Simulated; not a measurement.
System: LiNbO₃ (R-3c, No. 167, 10 atoms in the cell; start COD 2101178; high-temperature phase). Method: PBEsol (PAW).

Settings: plane-wave cutoff 520 eV, 8×8×8 k mesh, Fermi–Dirac smearing 0.01 eV, no spin polarisation, scalar-relativistic PAW data made under PBE.

Cell (measured lattice):

```cif
data_Li6Nb6O18
_chemical_formula_sum 'Nb6 O18 Li6'
_space_group_name_H-M_alt 'R-3c :H'
_space_group_IT_number 167
_space_group_name_Hall '-R 3 2"c'
_cell_length_a 5.28500
_cell_length_b 5.28500
_cell_length_c 13.84880
_cell_angle_alpha 90.000
_cell_angle_beta 90.000
_cell_angle_gamma 120.000
loop_
_atom_site_label
_atom_site_type_symbol
_atom_site_symmetry_multiplicity
_atom_site_Wyckoff_symbol
_atom_site_fract_x
_atom_site_fract_y
_atom_site_fract_z
_atom_site_occupancy
Nb1 Nb 6 b 0.00000 0.00000 0.00000 1
O1 O 18 e 0.60755 0.60755 0.25000 1
Li1 Li 6 a 0.00000 0.00000 0.25000 1
```
(The calculation used a cell of 10 atoms; values per cell refer to that cell.)

What does this level give for the band gap, smallest direct gap on the k points sampled and direct gap at Γ?


band gap: 2.37 eV
smallest direct gap on the k points sampled: 2.52 eV
direct gap at Γ: 2.57 eV

Note: held by symmetry at 0 K, a high-temperature phase can be a saddle point; cell and atoms aren't relaxed at this level (largest force component 0.06 eV/Å, pressure -6.5 GPa).

Spin–orbit coupling is not included.

The program is a code for electronic structure.
